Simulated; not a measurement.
**Worked sum: formation energy of TaC (rock salt, Fm-3m) from the elements**

We look at the formation energy of TaC (rock salt, Fm-3m) from the elements. Reaction: C (graphite) + Ta (bcc) → TaC (rock salt). Negative: the products are lower in energy. The value is per atom of the solid.

TaC (rock salt, Fm-3m), 2 atoms in the cell. Conventional cell: a = b = c = 4.4449 Å, α = β = γ = 90.00°.

Setting: static, neutral cells (PAW) whose structures rest at the PBE+D3(BJ) level. The program runs with its PAW set soft_1. Other levels take these structures, unless marked own geometry. The lattices are those relaxed with PBE+D3(BJ), so at other levels the solids can be strained, which adds to the spread. A dispersion term (D3(BJ), or D4 for r2SCAN) was computed beside these levels and is taken off wherever the name lacks it. The runs are scalar-relativistic, without spin-orbit coupling.

Total energies of the cells in eV, at zero smearing width. They compare only within one column; the weights balance every element.

```csv
cell,atoms,weight,r2SCAN,r2SCAN+D4 (own geometry)
TaC (rock salt),2,+4,-10198.21340,-10198.42316
C (graphite),4,−1,-1006.65673,-1006.96563
Ta (bcc),1,−4,-9945.17017,-9945.27117
```

r2SCAN: 4 × (-10198.21340) − (-1006.65673) − 4 × (-9945.17017) = -5.516 eV; dividing by 8 atoms gives -0.69 eV/atom.

r2SCAN+D4 (own geometry): 4 × (-10198.42316) − (-1006.96563) − 4 × (-9945.27117) = -5.642 eV; dividing by 8 atoms gives -0.71 eV/atom.

What follows from the r2SCAN value: A formula unit of TaC has 2 atoms, so it forms with -0.6895 × 2 = -1.379 eV, or -133.1 kJ/mol at 96.485 kJ/mol per eV.
